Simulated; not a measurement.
```xyz
36
Lattice="2.5160 0.0000 0.0000 -1.2580 2.1789 0.0000 0.0000 0.0000 37.4563" Properties=species:S:1:pos:R:3 pbc="T T T"
C      0.0000     0.0000     0.0108
C      0.0000     0.0000     1.5784
C      0.0000     2.9052     2.0983
C      0.0000     2.9052     3.6434
C      0.0000     1.4526     4.1600
C      0.0000     1.4526     5.7051
C      0.0000     0.0000     6.2250
C      0.0000     0.0000     7.7926
C      0.0000     1.4526     8.3164
C      0.0000     1.4526     9.8823
C      0.0000     0.0000    10.4066
C      0.0000     0.0000    11.9725
C      0.0000     1.4526    12.4962
C      0.0000     1.4526    14.0638
C      0.0000     0.0000    14.5837
C      0.0000     0.0000    16.1289
C      0.0000     2.9052    16.6454
C      0.0000     2.9052    18.1905
C      0.0000     1.4526    18.7105
C      0.0000     1.4526    20.2780
C      0.0000     2.9052    20.8018
C      0.0000     2.9052    22.3677
C      0.0000     1.4526    22.8920
C      0.0000     1.4526    24.4579
C      0.0000     2.9052    24.9817
C      0.0000     2.9052    26.5492
C      0.0000     1.4526    27.0692
C      0.0000     1.4526    28.6143
C      0.0000     0.0000    29.1308
C      0.0000     0.0000    30.6760
C      0.0000     2.9052    31.1959
C      0.0000     2.9052    32.7635
C      0.0000     0.0000    33.2872
C      0.0000     0.0000    34.8531
C      0.0000     2.9052    35.3774
C      0.0000     2.9052    36.9433
```

Method: PBE (plane waves to 420 eV, PAW). Spin–orbit coupling is left out; PBE gaps are too small against experiment. Its k-point mesh 9×9×1, Fermi–Dirac width 0.01 eV.

Task: Which polytype is this, and how does it compare with the cubic form?

Result: C 18R (hcchhh), stacking ACBABABACBCBCBACAC, hexagonality 67 %, space group R-3m (a stacking that need not occur in nature); +15.4 meV/atom against 3C, layer spacing over a = 0.8271 (ideal 0.8165).
